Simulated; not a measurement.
(Sn)1/(CdTe)5 zinc blende (110) superlattice on InSb (the substrate's cell is 0.3 % off cubic on its mesh, so the two in-plane strains differ), space group Pmm2.

```
CELL_PARAMETERS angstrom
      4.69647     0.00000     0.00000
      0.00000     6.62475     0.00000
      0.00000     0.00000    14.16294
ATOMIC_POSITIONS crystal
  Sn 0.00000 0.00515 0.00000
  Sn 0.50000 0.24761 0.00000
  Cd 0.50000 0.48109 0.16319
  Te 0.00000 0.74718 0.16746
  Cd 0.00000 0.00800 0.33374
  Te 0.50000 0.25546 0.33645
  Cd 0.50000 0.50744 0.50000
  Te 0.00000 0.75634 0.50000
  Cd 0.00000 0.00800 0.66626
  Te 0.50000 0.25546 0.66355
  Cd 0.50000 0.48109 0.83681
  Te 0.00000 0.74718 0.83254
```

Computed with PBE (plane waves to 420 eV, PAW). No spin–orbit coupling; with elements this heavy it can move edges by tenths of an eV. Its k-point mesh 7×5×2, Fermi–Dirac width 0.01 eV.

Q: List the levels next to the gap at Γ of this cell's own (folded) zone, four on each side, from the top of the valence band (which on this mesh lies off Γ, at (1/7, 0, 0)).

A: 
```
band  E − E_v (eV)
----  ------------
v4          -0.543
v3          -0.352
v2          -0.021
v1          -0.006
c1           0.164
c2           1.799
c3           2.005
c4           2.286
```
